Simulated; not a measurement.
**Cu3N, element substitutions**

Take Cu$_{3}$N (space group Pm-3m, No. 221; a = 3.827 Å) as the base.

Each row replaces one element on all its sites; cell and atoms are relaxed.

Calculations: DFT with PBE, PAW potentials and a 420 eV plane-wave cutoff, no spin-orbit coupling.

```
variant  band gap     density  shortest interatomic distance
-------  --------  ----------  -----------------------------
base      0.22 eV  6.06 g/cm³                        1.913 Å
Cu → Ga      zero  4.42 g/cm³                        2.189 Å
N → I        zero  3.62 g/cm³                        2.632 Å
N → P     0.61 eV  4.36 g/cm³                        2.194 Å
Cu → Zn      zero  4.91 g/cm³                        2.071 Å
```

With I present, leaving out spin-orbit coupling can shift gaps and masses markedly. Swap products start from the parent's structure and symmetry; they can be hypothetical, and stability was not tested. All five were run without spin polarisation; of them, only Zn3N has an odd electron count. A zero or small gap at this level can be the functional's error rather than a property of the material.
